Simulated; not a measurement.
Start of a relaxation of (Ge,Sn) alloy cell Sn13Ge4 (type-II clathrate frame start), prepared with a machine-learned potential:

```yaml
crystal:
  lattice:
    - [-0.02462, 8.77668, 8.76679]
    - [8.77082, -0.02825, 8.77042]
    - [8.75631, 8.76579, -0.01374]
  atoms:
    - { symbol: Sn, position: [0.99098, 0.98533, 0.00052] }
    - { symbol: Sn, position: [0.25357, 0.23507, 0.25971] }
    - { symbol: Sn, position: [0.96761, 0.33252, 0.34286] }
    - { symbol: Sn, position: [0.90363, 0.91171, 0.28792] }
    - { symbol: Ge, position: [0.31995, 0.96747, 0.35156] }
    - { symbol: Ge, position: [0.91006, 0.89869, 0.89665] }
    - { symbol: Sn, position: [0.34364, 0.33843, 0.35571] }
    - { symbol: Sn, position: [0.90679, 0.27328, 0.91329] }
    - { symbol: Sn, position: [0.34343, 0.33771, 0.97155] }
    - { symbol: Sn, position: [0.27874, 0.91304, 0.90499] }
    - { symbol: Sn, position: [0.90429, 0.49392, 0.48916] }
    - { symbol: Ge, position: [0.11941, 0.78354, 0.36709] }
    - { symbol: Sn, position: [0.48683, 0.89788, 0.12910] }
    - { symbol: Sn, position: [0.76822, 0.11304, 0.74000] }
    - { symbol: Sn, position: [0.12140, 0.52853, 0.49046] }
    - { symbol: Sn, position: [0.75735, 0.34877, 0.74883] }
    - { symbol: Sn, position: [0.49720, 0.11340, 0.87575] }
    - { symbol: Sn, position: [0.34081, 0.75908, 0.15035] }
    - { symbol: Sn, position: [0.47736, 0.91944, 0.47703] }
    - { symbol: Ge, position: [0.35825, 0.12911, 0.75086] }
    - { symbol: Sn, position: [0.10388, 0.49908, 0.90176] }
    - { symbol: Sn, position: [0.76128, 0.74955, 0.11840] }
    - { symbol: Sn, position: [0.52318, 0.11746, 0.50301] }
    - { symbol: Sn, position: [0.74384, 0.75484, 0.36213] }
    - { symbol: Ge, position: [0.88941, 0.49239, 0.12660] }
    - { symbol: Sn, position: [0.14200, 0.35130, 0.75305] }
    - { symbol: Sn, position: [0.49738, 0.49994, 0.88922] }
    - { symbol: Sn, position: [0.76533, 0.34903, 0.14816] }
    - { symbol: Ge, position: [0.90469, 0.10468, 0.48849] }
    - { symbol: Sn, position: [0.12422, 0.76123, 0.73501] }
    - { symbol: Sn, position: [0.50339, 0.49845, 0.12390] }
    - { symbol: Sn, position: [0.35479, 0.76035, 0.74358] }
    - { symbol: Ge, position: [0.11187, 0.90446, 0.48684] }
    - { symbol: Ge, position: [0.77525, 0.12727, 0.36645] }
```

Computed with r2SCAN (plane waves to 500 eV, PAW). No spin–orbit coupling. Its k-point mesh 3×3×3, Fermi–Dirac width 0.01 eV.

Held fixed: nothing of the cell; free forces relaxed under 0.03 eV/Å.

Q: What does it relax into, and how much energy is released?

A: The energy falls by 1.746 eV, and the end has space group P1.

```yaml
crystal:
  lattice:
    - [-0.05370, 8.52607, 8.53321]
    - [8.50526, -0.05255, 8.53204]
    - [8.48511, 8.50475, -0.03242]
  atoms:
    - { symbol: Sn, position: [0.99350, 0.99201, 0.99951] }
    - { symbol: Sn, position: [0.25267, 0.23706, 0.25751] }
    - { symbol: Sn, position: [0.97082, 0.33650, 0.34025] }
    - { symbol: Sn, position: [0.90892, 0.91297, 0.28423] }
    - { symbol: Ge, position: [0.33007, 0.97117, 0.34853] }
    - { symbol: Ge, position: [0.90652, 0.90500, 0.90266] }
    - { symbol: Sn, position: [0.34431, 0.34220, 0.34693] }
    - { symbol: Sn, position: [0.90672, 0.27230, 0.91225] }
    - { symbol: Sn, position: [0.34192, 0.34052, 0.97471] }
    - { symbol: Sn, position: [0.27512, 0.91480, 0.90357] }
    - { symbol: Sn, position: [0.89239, 0.49699, 0.49316] }
    - { symbol: Ge, position: [0.12518, 0.76933, 0.36660] }
    - { symbol: Sn, position: [0.48940, 0.89226, 0.12960] }
    - { symbol: Sn, position: [0.76664, 0.11543, 0.74267] }
    - { symbol: Sn, position: [0.12058, 0.51313, 0.49296] }
    - { symbol: Sn, position: [0.75620, 0.35362, 0.75156] }
    - { symbol: Sn, position: [0.49450, 0.11601, 0.88275] }
    - { symbol: Sn, position: [0.34573, 0.76001, 0.14236] }
    - { symbol: Sn, position: [0.48732, 0.89829, 0.48681] }
    - { symbol: Ge, position: [0.36058, 0.12771, 0.75444] }
    - { symbol: Sn, position: [0.10985, 0.49788, 0.89640] }
    - { symbol: Sn, position: [0.76370, 0.74990, 0.12015] }
    - { symbol: Sn, position: [0.50688, 0.11928, 0.50145] }
    - { symbol: Sn, position: [0.75375, 0.75833, 0.35719] }
    - { symbol: Ge, position: [0.89183, 0.49280, 0.12241] }
    - { symbol: Sn, position: [0.13853, 0.35092, 0.75553] }
    - { symbol: Sn, position: [0.49735, 0.49745, 0.88804] }
    - { symbol: Sn, position: [0.76126, 0.35436, 0.14472] }
    - { symbol: Ge, position: [0.90145, 0.11054, 0.48495] }
    - { symbol: Sn, position: [0.11819, 0.76650, 0.74269] }
    - { symbol: Sn, position: [0.49934, 0.49865, 0.12257] }
    - { symbol: Sn, position: [0.35592, 0.75673, 0.74930] }
    - { symbol: Ge, position: [0.11858, 0.90156, 0.48185] }
    - { symbol: Ge, position: [0.76426, 0.12780, 0.36969] }
```
